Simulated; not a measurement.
# Pressure series in PbTiO3

The parent structure is PbTiO3 (space group P4mm, No. 99).

```
PbTiO3
1.0
    3.83905     0.00000     0.00000
    0.00000     3.83905     0.00000
    0.00000     0.00000     4.78148
Ti Pb O
1 1 3
Cartesian
  1.91953   1.91953   2.30024
  0.00000   0.00000   0.19164
  1.91953   1.91953   4.04021
  1.91953   0.00000   1.76886
  0.00000   1.91953   1.76886
```

Cell and atoms are relaxed at each pressure.

The values are results of PBE, PAW, 420 eV (without spin-orbit coupling), not measurements.

Only one of these has a direct gap. Which?
(A) pressure 15 GPa
(B) pressure −1 GPa
(C) pressure 7 GPa
(D) pressure 30 GPa
(E) pressure 3 GPa

D, pressure 30 GPa. Computed: pressure 15 GPa: indirect, X → Z; pressure 7 GPa: indirect, X → Z; pressure 30 GPa: direct at Z; pressure −1 GPa: indirect, X → Z; pressure 3 GPa: indirect, X → Z

From pressure 15 GPa on, the axis ratios lie over 15 % from the base's, so the cell there is far from its starting form. Spin-orbit coupling, missing from the scalar runs, can matter with Pb. Load acts through the strain it causes; cell and atoms are relaxed under it. Stability against distortions was not tested. Competing high-pressure phases were not computed. All final runs are without spin polarisation.
